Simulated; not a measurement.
A bare Ta wire along [111], 7 atoms a period, off equilibrium:

```yaml
crystal:
  lattice:
    - [16.50000, 0.00000, 0.00000]
    - [0.00000, 16.00000, 0.00000]
    - [0.00000, 0.00000, 2.86654]
  atoms:
    - { symbol: Ta, position: [0.33621, 0.50000, 0.33333] }
    - { symbol: Ta, position: [0.41810, 0.35372, 0.66667] }
    - { symbol: Ta, position: [0.41810, 0.64628, 0.66667] }
    - { symbol: Ta, position: [0.50000, 0.50000, 0.00000] }
    - { symbol: Ta, position: [0.58190, 0.35372, 0.33333] }
    - { symbol: Ta, position: [0.58190, 0.64628, 0.33333] }
    - { symbol: Ta, position: [0.66379, 0.50000, 0.66667] }
```

Calculation: PBE (plane waves to 420 eV, PAW). Mesh 1×1×22. No spin polarisation, so a magnetic state wasn't tested. Periodic along z alone, with about 11 Å of vacuum beside it. An idealised model, cut from the bulk lattice. Values not marked SOC lack spin–orbit coupling. Fermi–Dirac width 0.05 eV.

Problem. What forces act on the atoms (eV/Å, in the order given)?

Solution. 
```json
[
 {"atom": "Ta1", "Fx": "1.649", "Fy": "0.000", "Fz": "-0.257"},
 {"atom": "Ta2", "Fx": "0.824", "Fy": "1.427", "Fz": "0.257"},
 {"atom": "Ta3", "Fx": "0.824", "Fy": "-1.427", "Fz": "0.257"},
 {"atom": "Ta4", "Fx": "0.000", "Fy": "0.000", "Fz": "0.000"},
 {"atom": "Ta5", "Fx": "-0.824", "Fy": "1.427", "Fz": "-0.257"},
 {"atom": "Ta6", "Fx": "-0.824", "Fy": "-1.427", "Fz": "-0.257"},
 {"atom": "Ta7", "Fx": "-1.649", "Fy": "0.000", "Fz": "0.257"}
]
```
